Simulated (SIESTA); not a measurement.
Worked example: self-consistent single point of the (001) slab of Mg3Sb2 (cut from a parent of space group no. 164; 5 atoms in the cell) in SIESTA.

Computed with GGA PBEsol, numerical atomic orbitals TZP, PseudoDojo PBEsol standard norm-conserving potentials (rewritten from UPF to PSML) (SIESTA 5.4.2).

```xyz
5
Lattice="4.6864 0.0000 0.0000 -2.3432 4.0585 0.0000 0.0000 0.0000 15.3122" Properties=species:S:1:pos:R:3 pbc="T T T"
Mg     0.0000     0.0000     7.6561
Mg     0.0000     2.7057    10.3122
Mg     2.3432     1.3528     5.0000
Sb     0.0000     2.7057     6.0034
Sb     2.3432     1.3528     9.3088
```

Reference input (self-consistent single point, DFT, GGA PBEsol, numerical atomic orbitals TZP, PseudoDojo PBEsol standard norm-conserving potentials (rewritten from UPF to PSML)): XC.functional = GGA; XC.authors = PBEsol; potentials = PseudoDojo PBEsol standard; PAO.BasisSize = TZP; PAO.EnergyShift = 0.01 Ry; MeshCutoff = 300 Ry; kgrid.MonkhorstPack = 7 7 1; OccupationFunction = FD; ElectronicTemperature = 100 meV; Slab.DipoleCorrection = vacuum; MaxSCFIterations = 150; SCF.Mixer.Method = Broyden. This run's input differs from it in these lines:

```diff
@@ -29,3 +29,3 @@
 PAO.EnergyShift              0.01 Ry
-MeshCutoff                   300 Ry
+MeshCutoff                   210 Ry
 %block kgrid.MonkhorstPack
```

Log, with long lists cut:

```
        iscf     Eharris(eV)        E_KS(eV)     FreeEng(eV)     dDmax    Ef(eV) dHmax(eV)
   scf:    1    -9773.468439    -9774.661432    -9774.665834  1.749787 -3.480014  4.484084
Dipole moment in unit cell =      -0.0000      -0.0000      -0.0000 D
Electric field for dipole correction =     0.000000     0.000000     0.000000 eV/Ang/e
   scf:    2    -9775.901236    -9775.590281    -9775.606012  0.068118 -3.066221  4.494564
Dipole moment in unit cell =      -0.0000      -0.0000      -0.0000 D
Electric field for dipole correction =     0.000000     0.000000     0.000000 eV/Ang/e
   [... lines left out ...]
   scf:   10    -9775.789621    -9775.789605    -9775.837340  0.000048 -3.222623  0.000487
Dipole moment in unit cell =      -0.0000      -0.0000      -0.0000 D
Electric field for dipole correction =     0.000000     0.000000     0.000000 eV/Ang/e
   scf:   11    -9775.789603    -9775.789604    -9775.837340  0.000013 -3.222693  0.000331
Dipole moment in unit cell =      -0.0000      -0.0000      -0.0000 D
Electric field for dipole correction =     0.000000     0.000000     0.000000 eV/Ang/e
   scf:   12    -9775.789603    -9775.789604    -9775.837340  0.000009 -3.222745  0.000216
SCF Convergence by DM+H criterion
max |DM_out - DM_in|         :     0.0000092268
max |H_out - H_in|      (eV) :     0.0002158381
SCF cycle converged after 12 iterations

Using DM_out to compute the final energy and forces
Dipole moment in unit cell =      -0.0000      -0.0000      -0.0000 D
Electric field for dipole correction =     0.000000     0.000000     0.000000 eV/Ang/e

siesta: E_KS(eV) =            -9775.7896

siesta: E_KS - E_eggbox =     -9775.7896

siesta: Atomic forces (eV/Ang):
     1   -0.000000    0.000000    0.000000
     2    0.000040   -0.000024   -0.470672
     3   -0.000040    0.000024    0.470672
     4    0.000049   -0.000029   -0.154841
     5   -0.000049    0.000029    0.154841
   Tot    0.000000   -0.000000   -0.000000
   Max    0.470672
   Res    0.180926    sqrt( Sum f_i^2 / 3N )
   [... lines left out ...]
siesta: FreeEng =     -9775.837340
   [... lines left out ...]

siesta: Cell volume =        291.234227 Ang**3

siesta: Pressure (static):
siesta:                Solid            Molecule  Units
siesta:          -0.00011711         -0.00009232  Ry/Bohr**3
siesta:          -0.01075261         -0.00847635  eV/Ang**3
siesta:         -17.22757632        -13.58061749  kBar

siesta: Electric dipole (a.u.)  =   -0.000000   -0.000000   -0.000000
siesta: Electric dipole (Debye) =   -0.000000   -0.000000   -0.000000
```

The run converged in 12 iterations. Against the reference run the free energy goes down by 23.3 meV/atom, the largest force goes from 0.446 to 0.471 eV/Å and the gap on the mesh stays at 0.185 eV.

The starting cell comes from a database of computed structures (which also holds hypothetical and non-ambient phases and stackings), without a prior relaxation at this level. The slab is cut from that crystal, and its faces are unrelaxed. Its lattice was rescaled in the plane by a random factor within 2.5 % of one. Spin-orbit coupling is off. Values carry the incompleteness of an atom-centred basis.
